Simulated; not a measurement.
Starting structure for the (0001) surface of WC-type MoN in its 1x1 cell (cut with top plane Mo, bottom plane N), outermost plane spacing 1.43 Å in the ideal cut.

```
CELL_PARAMETERS angstrom
      2.87158     0.00000     0.00000
     -1.43579     2.48686     0.00000
      0.00000     0.00000    23.50000
ATOMIC_POSITIONS crystal
  N  0.33333 0.66667 0.34837
  Mo 0.00000 0.00000 0.40902
  N  0.33333 0.66667 0.46967
  Mo 0.00000 0.00000 0.53033
  N  0.33333 0.66667 0.59098
  Mo 0.00000 0.00000 0.65163
```

These are PBE (plane waves to 420 eV, PAW) values and carry that method's errors.

Model: 6-atom slab, Mo3N3, 7.1 Å thick at the start (thin: gaps and levels are the slab's own), 15x15x1 mesh, Fermi-Dirac 0.1 eV, dipole correction, all atoms relaxed; start symmetry kept, larger cells not searched; no spin, no spin-orbit, no U.

Question: Which atoms move most when this structure relaxes, how far, and what energy is gained?

Answer: the energy falls by 0.79 eV. Moves over a fifth of the largest (Å, atoms counted from 1):

```json
[
 {"atom": "N1", "Δx": "0.00", "Δy": "0.00", "Δz": "0.24"},
 {"atom": "Mo6", "Δx": "0.00", "Δy": "0.00", "Δz": "-0.11"},
 {"atom": "Mo2", "Δx": "0.00", "Δy": "0.00", "Δz": "-0.07"}
]
```

Path of the relaxation:

| step | E − E_final (eV) | largest force component (eV/Å) |
|---|---|---|
| 1 | 0.792 | 4.412 |
| 2 | 0.048 | 0.908 |
| 3 | 0.008 | 0.285 |
| 4 | 0.001 | 0.192 |
| 5 | 0.000 | 0.054 |
| 6 | 0.000 | 0.005 |
